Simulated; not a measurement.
Starting geometry of a relaxation of a model of amorphous Si24O46F4, as a machine-learned potential (CHGNet) left it. It is a model cell: composition and starting density were chosen by hand, and all elements were melted together.

```yaml
crystal:
  lattice:
    - [10.40575, 0.00000, 0.00000]
    - [0.00000, 10.40575, 0.00000]
    - [0.00000, 0.00000, 10.40575]
  atoms:
    - { symbol: Si, position: [0.09448, 0.95184, 0.09435] }
    - { symbol: Si, position: [0.71649, 0.86535, 0.81712] }
    - { symbol: Si, position: [0.12117, 0.48099, 0.13906] }
    - { symbol: Si, position: [0.01775, 0.72057, 0.28613] }
    - { symbol: Si, position: [0.21912, 0.30798, 0.38073] }
    - { symbol: Si, position: [0.85515, 0.12173, 0.16187] }
    - { symbol: Si, position: [0.25647, 0.79571, 0.44580] }
    - { symbol: Si, position: [0.28654, 0.63716, 0.69362] }
    - { symbol: Si, position: [0.83239, 0.96567, 0.58896] }
    - { symbol: Si, position: [0.42090, 0.41319, 0.58504] }
    - { symbol: Si, position: [0.76839, 0.71294, 0.44355] }
    - { symbol: Si, position: [0.34137, 0.08128, 0.00088] }
    - { symbol: Si, position: [0.37169, 0.05222, 0.43896] }
    - { symbol: Si, position: [0.51353, 0.83257, 0.32068] }
    - { symbol: Si, position: [0.71236, 0.41473, 0.53416] }
    - { symbol: Si, position: [0.88706, 0.35869, 0.99826] }
    - { symbol: Si, position: [0.15937, 0.69724, 0.94899] }
    - { symbol: Si, position: [0.93079, 0.20106, 0.44402] }
    - { symbol: Si, position: [0.70028, 0.27950, 0.79927] }
    - { symbol: Si, position: [0.43324, 0.33063, 0.86871] }
    - { symbol: Si, position: [0.61013, 0.95999, 0.08822] }
    - { symbol: Si, position: [0.58219, 0.03429, 0.64665] }
    - { symbol: Si, position: [0.02964, 0.48226, 0.64746] }
    - { symbol: Si, position: [0.87463, 0.61000, 0.86129] }
    - { symbol: O, position: [0.93357, 0.08005, 0.54865] }
    - { symbol: O, position: [0.01042, 0.66814, 0.90909] }
    - { symbol: O, position: [0.22130, 0.04988, 0.09950] }
    - { symbol: O, position: [0.84144, 0.81474, 0.54133] }
    - { symbol: O, position: [0.16826, 0.53459, 0.68434] }
    - { symbol: O, position: [0.58699, 0.32339, 0.90053] }
    - { symbol: O, position: [0.83272, 0.27190, 0.11725] }
    - { symbol: O, position: [0.24998, 0.95294, 0.44898] }
    - { symbol: O, position: [0.27675, 0.75584, 0.59469] }
    - { symbol: O, position: [0.34738, 0.23101, 0.95387] }
    - { symbol: O, position: [0.02765, 0.58049, 0.21624] }
    - { symbol: O, position: [0.84060, 0.27036, 0.87302] }
    - { symbol: O, position: [0.90196, 0.12866, 0.30940] }
    - { symbol: O, position: [0.12385, 0.72595, 0.40202] }
    - { symbol: O, position: [0.76232, 0.71527, 0.83238] }
    - { symbol: O, position: [0.83303, 0.94827, 0.74733] }
    - { symbol: O, position: [0.71709, 0.04769, 0.16158] }
    - { symbol: O, position: [0.48054, 0.04322, 0.05875] }
    - { symbol: O, position: [0.63917, 0.14700, 0.74097] }
    - { symbol: O, position: [0.26975, 0.69524, 0.83745] }
    - { symbol: O, position: [0.69279, 0.01851, 0.53620] }
    - { symbol: O, position: [0.44366, 0.06903, 0.58062] }
    - { symbol: O, position: [0.71645, 0.38860, 0.68895] }
    - { symbol: O, position: [0.05355, 0.85530, 0.21180] }
    - { symbol: O, position: [0.82552, 0.50217, 0.96637] }
    - { symbol: O, position: [0.86537, 0.71954, 0.32123] }
    - { symbol: O, position: [0.81501, 0.30944, 0.47065] }
    - { symbol: O, position: [0.55632, 0.39258, 0.50408] }
    - { symbol: O, position: [0.14433, 0.84833, 0.98780] }
    - { symbol: O, position: [0.58637, 0.89734, 0.72946] }
    - { symbol: O, position: [0.31483, 0.18160, 0.37069] }
    - { symbol: O, position: [0.37831, 0.75497, 0.35122] }
    - { symbol: O, position: [0.96757, 0.04611, 0.07630] }
    - { symbol: O, position: [0.68364, 0.91370, 0.95998] }
    - { symbol: O, position: [0.20457, 0.58680, 0.05391] }
    - { symbol: O, position: [0.07616, 0.26285, 0.43069] }
    - { symbol: O, position: [0.56463, 0.83363, 0.17173] }
    - { symbol: O, position: [0.20023, 0.38976, 0.24407] }
    - { symbol: O, position: [0.48229, 0.98485, 0.34968] }
    - { symbol: O, position: [0.62573, 0.76678, 0.40763] }
    - { symbol: O, position: [0.03920, 0.38819, 0.03779] }
    - { symbol: O, position: [0.40759, 0.31941, 0.71331] }
    - { symbol: O, position: [0.74795, 0.56382, 0.49471] }
    - { symbol: O, position: [0.91244, 0.54672, 0.72295] }
    - { symbol: O, position: [0.29817, 0.39522, 0.48706] }
    - { symbol: O, position: [0.41540, 0.55832, 0.64871] }
    - { symbol: F, position: [0.32201, 0.00196, 0.86948] }
    - { symbol: F, position: [0.39035, 0.47008, 0.91683] }
    - { symbol: F, position: [0.02867, 0.33055, 0.67478] }
    - { symbol: F, position: [0.00769, 0.50593, 0.49726] }
```

Level of theory: PBE, scalar-relativistic without spin-orbit coupling (plane waves to 420 eV, PAW). Sampling: the zone centre alone; Fermi-Dirac width 0.02 eV; no spin polarisation. The cell is held.

Bonds are counted up to Si-Si 2.60 Å, Si-O 1.90 Å, Si-F 2.02 Å, O-O 1.58 Å, O-F 1.48 Å, F-F 1.37 Å. Two cations that share two anions don't count as bonded, nor two that share one unless they lie closer than Si-Si 2.38 Å.

What does the relaxation do?

The energy falls by 1 meV/atom in 6 steps, and the largest force component goes from 0.57 to 0.003 eV/Å. Self-consistency was reached. A later point on a denser mesh shows stress components of up to 3.5 GPa. Mean coordination at one set of cut-offs (metal atoms count anions alone where O, N, F or Cl are present): Si 4.00 to 4.00, O 2.00 to 2.00, F 1.00 to 1.00.

Which 12 atoms move most, and how (Å, apart from the cell's own change and a common shift)?


```csv
atom,dx,dy,dz
F72,-0.20,-0.10,-0.07
F71,0.11,-0.20,0.03
O34,-0.02,-0.13,-0.15
Si12,0.03,-0.09,-0.06
Si20,-0.06,-0.04,-0.08
F73,0.08,0.01,0.06
O30,-0.07,0.06,-0.02
O66,0.01,-0.01,-0.09
O43,-0.05,0.00,0.06
O69,0.00,0.06,-0.05
O36,-0.07,0.02,0.02
O33,0.04,0.05,0.02
```
